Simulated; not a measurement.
Related cells compared by their density of states at the Fermi level.

Cell A: Cr (bcc, Im-3m), 1 atom in the cell; spin state with PBE: no moments, k-point mesh 28×28×28 on the run's own vectors.
```xyz
1
Lattice="-1.4242 1.4242 1.4242 1.4242 -1.4242 1.4242 1.4242 1.4242 -1.4242" Properties=species:S:1:pos:R:3 pbc="T T T"
Cr     0.0000     0.0000     0.0000
```

Cell B: Cr (bcc, Im-3m), 2 atoms in the cell; spin state with PBE: moments up on 1 and down on 1 atoms, net moment 0.0 μB a cell, k-point mesh 20×20×20 on the run's own vectors.
```
Cr
1.0
    2.86405     0.00000     0.00000
    0.00000     2.86405     0.00000
    0.00000     0.00000     2.86405
Cr
2
Direct
  0.00000   0.00000   0.00000
  0.50000   0.50000   0.50000
```
Directions of the spins with PBE, in the order of the atoms (0 for none): + -.

Plane-wave PAW calculations with the program, its PAW set soft_1, cutoff 500 eV. The structures are at rest with PBE; other levels are single points on them. Neutral cells; Fermi-Dirac smearing of at most 0.10 eV in the solids, energies taken to zero width. The lattices are those relaxed with PBE, so at other levels the solids can be strained. Spin states are those reached from the starting moments, not proven ground states. A dispersion term ran beside these levels; it doesn't touch the electrons. Both spins, broadened by a Gaussian of 0.2 eV on the run's mesh.

Task: Predict the density of states at the Fermi level (states/eV per atom) of each cell with r2SCAN.

Result: 
```
cell  r2SCAN
----  ------
A       0.63
B       0.19
```

With r2SCAN the value of A exceeds that of B by 0.44 states/eV per atom. Both are bcc chromium: A's one-atom cell can't hold the antiferromagnetic order of B, and its nonmagnetic state lies higher in energy per atom. The site moments in B are 2.05 μB with r2SCAN, against 0.95 μB with PBE.
